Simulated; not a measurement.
Structures of equal composition on the (100) surface of rock-salt TiN: Mg on all Ti sites of the second plane; Mg on all Ti sites of the top plane. The slabs share one bottom face, and each structure is named by its start. These are constructed structures in small cells; real faces may alloy, dewet or reconstruct in larger ones, and not all known structures of the face are among them. Slabs of about 10 Å with all that they carry, Fermi-Dirac smearing of 0.1 eV. Bottom of the slabs: a bare face, its two planes held. Relaxed from the named starts with such symmetry as they have, on meshes of like density; energies extrapolated to zero smearing; no spin-orbit coupling, no U. Spin-polarised runs, if any, are marked in brackets, and their order is one that fits the cell; the others ran without spin.

Host crystal: rock-salt TiN, a metal or without a clear band gap (PBE).

Level of theory: r2SCAN, at the PBE geometry (plane waves to 500 eV, PAW).

Put the candidates in order of energy per 1x1 cell, lowest first, for r2SCAN, at the PBE geometry.

Mg on all Ti sites of the top plane (0.000 eV), Mg on all Ti sites of the second plane (0.093 eV)
